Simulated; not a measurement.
Alloy series in Nb

Consider Nb in the bcc (W type) structure (space group Im-3m, No. 229).

```
CELL_PARAMETERS angstrom
     -1.63563     1.63563     1.63563
      1.63563    -1.63563     1.63563
      1.63563     1.63563    -1.63563
ATOMIC_POSITIONS crystal
  Nb 0.00000 0.00000 0.00000
```

The other end (x = 1) is Zr in the bcc (W type) structure (space group Im-3m, No. 229; a model cell): 21.81 Å³/atom, gap zero; this end may not be an ambient phase.

Zr replaces a fraction x of Nb; each row is one arrangement (x, atoms in the cell, starting space group or random), fully relaxed.

Levels (PAW): PBEsol (420 eV, scalar-relativistic without spin-orbit coupling); r2SCAN (500 eV, no SOC).

Pressures by level, all at the geometries relaxed with PBEsol:

```
case                            PBEsol   r2SCAN
-----------------------------  -------  -------
base                           0.0 GPa  5.3 GPa
x(Zr) = 0.25, 4 atoms, P4/mmm  0.0 GPa        ?
x(Zr) = 0.5, 4 atoms, Fd-3m    0.0 GPa        ?
x(Zr) = 0.5, 4 atoms, P2_1/m   0.0 GPa        ?
x(Zr) = 0.667, 3 atoms, P-3m1  0.0 GPa        ?
```

**Question.** Some entries are withheld; estimate them.

**Answer.** 
- x(Zr) = 0.25, 4 atoms, P4/mmm, r2SCAN: 5.2 GPa
- x(Zr) = 0.5, 4 atoms, Fd-3m, r2SCAN: 5.1 GPa
- x(Zr) = 0.5, 4 atoms, P2_1/m, r2SCAN: 5.0 GPa
- x(Zr) = 0.667, 3 atoms, P-3m1, r2SCAN: 4.9 GPa

Single points use the geometry relaxed with PBEsol. Their cutoffs differ, which shifts pressures a little. Each cell is one ordered arrangement of few atoms, which overstates ordering effects compared with a random alloy. No phonon test of stability was made. The final runs are not spin-polarised. An odd electron count without spin: ZrNb3 and Zr2Nb. ZrNb3, ZrNb and Zr2Nb have a high density of states at the Fermi level and may be magnetic at this level. This is not the structure that Zr has at room temperature and ambient pressure.
